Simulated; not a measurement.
Antifluorite Na₂O was calculated with PBE0-D3(BJ) (plane waves, PAW).

Input:

Input:
```yaml
crystal:
  lattice:
    - [0.0, 2.7657726517, 2.7657726517]
    - [2.7657726517, 0.0, 2.7657726517]
    - [2.7657726517, 2.7657726517, 0.0]
  atoms:
    - { symbol: Na, position: [0.25, 0.25, 0.25] }
    - { symbol: Na, position: [0.75, 0.75, 0.75] }
    - { symbol: O, position: [0.0, 0.0, 0.0] }
basis:
  ecutwfc: 460
  ecutrho_ratio: 4
  xc_grid: 2
kpoints:
  mp_grid: { grid: [8, 8, 8] }
hamiltonian:
  xc: pbe0
  dispersion: d3bj
  pseudopotentials: { kind: paw }
scf:
  occupations: { method: fermi_dirac, width: 0.01 }
  convergence: { dr2_threshold: 0.0000000003 }
output:
  forces: true
  stress: true
  eigenvalues: true
```

From the output:

```
WARN output.stress: scf.exx.energy_threshold = 1e-6 eV is looser than the 3e-8 eV advised for a stress under a hybrid functional (1e-8 eV for each atom of the …
Crystal: 3 atoms, lattice volume = 42.314 Å³
Basis set: ecut = 460 eV, 941 PW (Γ), exchange–correlation on 60×60×60 points (8 copies of the dense FFT grid, shifted against one another)
Bands: 16, of which v1, the nominal top of the filled ones, is band 12 counted from 1 (11 counted from 0)
Symmetry: 48 space group operations
Space group: Fm-3m (ITA 225), of the structure as read, at distance tolerance 3.5e-5 Å
k-points: 29 of 512
Functional: x = pbe(κ = 0.804, μ = 0.2195149727645171), c = pbe(β = 0.06672455060314922), warm-up for x = 0.75 pbe(κ = 0.804, μ = 0.2195149727645171) + 0.25 exact, c = pbe(β = 0.06672455060314922)
SCF iter   1: F=—  HF=-3542.180048 eV  |F-HF|=—  |Δ(HF+E_count)|=         —  Δρ=1.64e-3  dr2=1.06e-3
SCF iter   2: F=—  HF=-3542.180441 eV  |F-HF|=—  |Δ(HF+E_count)|=   3.93e-4  Δρ=1.57e-3  dr2=7.63e-4
  ...
Crystal: 3 atoms, lattice volume = 42.314 Å³
Initial density: handed on by an earlier stage of this run
Functional: x = 0.75 pbe(κ = 0.804, μ = 0.2195149727645171) + 0.25 exact, c = pbe(β = 0.06672455060314922)
Crystal: 3 atoms, lattice volume = 42.314 Å³
SCF iter   5: F=—  HF=-3542.543214 eV  |F-HF|=—  |Δ(HF+E_count)|=   1.08e-8  Δρ=2.03e-6  dr2=1.71e-9
SCF iter   6: F=-3542.543214 eV  HF=-3542.543214 eV  |F-HF|=1.82e-12  |Δ(HF+E_count)|=  5.10e-10  Δρ=5.61e-8  dr2=3.28e-11
SCF 3 converged in 6 iterations: F = -3542.543214 eV  dr2 = 3.28e-11
Free energy (F): -3542.543214 eV
Internal energy: -3542.543214 eV  (E = F + TS)
E sigma→0 (E₀):  -3542.543214 eV
Fermi energy:    4.116078 eV
--- Forces (eV/Å), atoms counted from 1 ---
  atom   1  Na     0.00000000    -0.00000000    -0.00000000
  atom   2  Na     0.00000000     0.00000000     0.00000000
  atom   3  O     -0.00000000     0.00000000     0.00000000
--- Stress (GPa, compression-positive) ---
       -3.691763      -0.000000      -0.000000
        0.000000      -3.691763      -0.000000
        0.000000       0.000000      -3.691763
  P = ⅓ Tr σ = -3.6918 GPa (-36.918 kbar)
```

The cell is one volume of an energy–volume scan, off the minimum.

The PAW data were made under PBE.
